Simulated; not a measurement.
A 64-atom cell of Zn(O,S) started in the wurtzite structure, site fractions O 0.250, S 0.750, short-range order 0.00 among the nearest mixed sites of the first mixed sublattice (0 is random, a negative value favours unlike neighbours), space group P1 at the end. The mixed sublattice has 32 sites.

The mixing enthalpy is taken against the end members in the wurtzite type (which need not be the stable form of ZnS), relaxed in the same cell and mesh.

Calculation: PBE (plane waves to 420 eV, PAW). Spin–orbit coupling is left out; PBE gaps are too small against experiment. Its k-point mesh 3×2×2, Fermi–Dirac width 0.01 eV.

| cell | energy at zero smearing (eV) | PBE gap (eV) |
|---|---|---|
| ZnO | -124379.068 | 0.743 |
| ZnS | -135127.300 | 2.081 |
| Zn4OS3 | -132436.336 | 1.083 |

Q: Work out the mixing enthalpy per mixed site and the interaction parameter Ω of a regular solution, and the gap bowing b.

A: With x = 24/32 of the second end member, ΔH = [-132436.336 − 8/32 × (-124379.068) − 24/32 × (-135127.300)] / 32 = 122.1 meV against the separate end members. Ω = ΔH / x(1 − x) = 651 meV. b = [8/32 × 0.743 + 24/32 × 2.081 − 1.083] / x(1 − x) = 3.54 eV, from this one cell.
